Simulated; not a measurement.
Structures of equal composition on the (100) surface of rock-salt TiN: S on all N sites of the second plane; S on all N sites of the top plane. The slabs share one bottom face, and each structure is named by its start. These are constructed structures in small cells; real faces may alloy, dewet or reconstruct in larger ones, and not all known structures of the face are among them. Slabs of about 13 Å with all that they carry, Fermi-Dirac smearing of 0.1 eV. Bottom of the slabs: a bare face, its two planes held. Relaxed from the named starts with such symmetry as they have, on meshes of like density; energies extrapolated to zero smearing; no spin-orbit coupling, no U. Spin-polarised runs, if any, are marked in brackets, and their order is one that fits the cell; the others ran without spin.

Host crystal: rock-salt TiN, a metal or without a clear band gap (PBE).

These are PBE (plane waves to 420 eV, PAW) values and carry that method's errors.

Problem. Put the candidates in order of energy per 1x1 cell, lowest first, for PBE.

Solution. S on all N sites of the top plane (0.000 eV (1 S–Ti bonds broke)), S on all N sites of the second plane (1.278 eV (1 N–Ti, 1 S–Ti, 4 Ti–Ti bonds broke))
